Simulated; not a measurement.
Starting structure for a constructed model of the (000-1) surface of wurtzite CdS, S-terminated, 2x2 S adatom at H3 (bottom of the slab: 2 H on 4 bottom sites).

```yaml
crystal:
  lattice:
    - [8.39264, 0.00000, 0.00000]
    - [-4.19632, 7.26824, 0.00000]
    - [0.00000, 0.00000, 30.00000]
  atoms:
    - { symbol: Cd, position: [0.33333, 0.16667, 0.33048] }
    - { symbol: Cd, position: [0.83333, 0.16667, 0.33048] }
    - { symbol: Cd, position: [0.33333, 0.66667, 0.33048] }
    - { symbol: Cd, position: [0.83333, 0.66667, 0.33048] }
    - { symbol: S, position: [0.16667, 0.33333, 0.35859] }
    - { symbol: S, position: [0.66667, 0.33333, 0.35859] }
    - { symbol: S, position: [0.16667, 0.83333, 0.35859] }
    - { symbol: S, position: [0.66667, 0.83333, 0.35859] }
    - { symbol: Cd, position: [0.16667, 0.33333, 0.44429] }
    - { symbol: Cd, position: [0.66667, 0.33333, 0.44429] }
    - { symbol: Cd, position: [0.16667, 0.83333, 0.44429] }
    - { symbol: Cd, position: [0.66667, 0.83333, 0.44429] }
    - { symbol: S, position: [0.33333, 0.16667, 0.47241] }
    - { symbol: S, position: [0.83333, 0.16667, 0.47241] }
    - { symbol: S, position: [0.33333, 0.66667, 0.47241] }
    - { symbol: S, position: [0.83333, 0.66667, 0.47241] }
    - { symbol: Cd, position: [0.33333, 0.16667, 0.55811] }
    - { symbol: Cd, position: [0.83333, 0.16667, 0.55811] }
    - { symbol: Cd, position: [0.33333, 0.66667, 0.55811] }
    - { symbol: Cd, position: [0.83333, 0.66667, 0.55811] }
    - { symbol: S, position: [0.16667, 0.33333, 0.58623] }
    - { symbol: S, position: [0.66667, 0.33333, 0.58623] }
    - { symbol: S, position: [0.16667, 0.83333, 0.58623] }
    - { symbol: S, position: [0.66667, 0.83333, 0.58623] }
    - { symbol: Cd, position: [0.16667, 0.33333, 0.67192] }
    - { symbol: Cd, position: [0.66667, 0.33333, 0.67192] }
    - { symbol: Cd, position: [0.16667, 0.83333, 0.67192] }
    - { symbol: Cd, position: [0.66667, 0.83333, 0.67192] }
    - { symbol: S, position: [0.33333, 0.16667, 0.70004] }
    - { symbol: S, position: [0.83333, 0.16667, 0.70004] }
    - { symbol: S, position: [0.33333, 0.66667, 0.70004] }
    - { symbol: S, position: [0.83333, 0.66667, 0.70004] }
    - { symbol: H, position: [0.33333, 0.16667, 0.27014] }
    - { symbol: H, position: [0.83333, 0.66667, 0.27014] }
    - { symbol: S, position: [0.50000, 0.00000, 0.72986] }
```

The numbers are results of PBE (plane waves to 420 eV, PAW), not measurements.

Slab: 35 atoms, 13.8 Å thick at the start with caps and adatoms (thin: gaps and levels are the slab's own); k 3x3x1, smearing 0.025 eV, dipole-corrected; 8 atoms held, the rest relaxed; held to the start's symmetry, so lower structures may exist; no spin, no spin-orbit, no U. Held atoms (counted from 1): 9, 10, 11, 12, 13, 14, 15, 16.

Task: Which atoms move most when this structure relaxes, how far, and what energy is gained?

Result: the energy falls by 2.88 eV; 2 S–S bonds formed; 2 Cd–S bonds broke. In PBE it is, or lies within 0.01 eV a 1x1 cell of, the lowest of the 2 structures of its composition computed so far; subsurface sites and larger cells were not tried. Moves over a fifth of the largest (Å, atoms counted from 1):

```json
[
 {"atom": "S35", "Δx": "1.07", "Δy": "-0.62", "Δz": "0.33"},
 {"atom": "Cd28", "Δx": "0.55", "Δy": "-0.32", "Δz": "-0.38"},
 {"atom": "Cd2", "Δx": "-0.04", "Δy": "0.02", "Δz": "0.60"},
 {"atom": "Cd3", "Δx": "-0.04", "Δy": "0.02", "Δz": "0.60"},
 {"atom": "Cd1", "Δx": "0.13", "Δy": "-0.08", "Δz": "-0.43"},
 {"atom": "Cd4", "Δx": "0.13", "Δy": "-0.07", "Δz": "-0.41"},
 {"atom": "S30", "Δx": "-0.17", "Δy": "-0.39", "Δz": "-0.06"},
 {"atom": "S31", "Δx": "0.25", "Δy": "0.34", "Δz": "-0.06"},
 {"atom": "Cd25", "Δx": "0.35", "Δy": "-0.20", "Δz": "0.04"},
 {"atom": "S29", "Δx": "0.06", "Δy": "-0.03", "Δz": "0.38"},
 {"atom": "H33", "Δx": "-0.02", "Δy": "0.01", "Δz": "-0.32"},
 {"atom": "H34", "Δx": "-0.01", "Δy": "0.01", "Δz": "-0.30"},
 {"atom": "S32", "Δx": "0.21", "Δy": "-0.12", "Δz": "0.13"}
]
```

Path of the relaxation:

```json
[
 {"step": "1", "E − E_final (eV)": "2.885"},
 {"step": "4", "E − E_final (eV)": "1.067"},
 {"step": "6", "E − E_final (eV)": "0.986"},
 {"step": "9", "E − E_final (eV)": "0.968"},
 {"step": "11", "E − E_final (eV)": "0.778"},
 {"step": "14", "E − E_final (eV)": "0.164"},
 {"step": "16", "E − E_final (eV)": "0.023"},
 {"step": "19", "E − E_final (eV)": "0.000"}
]
```
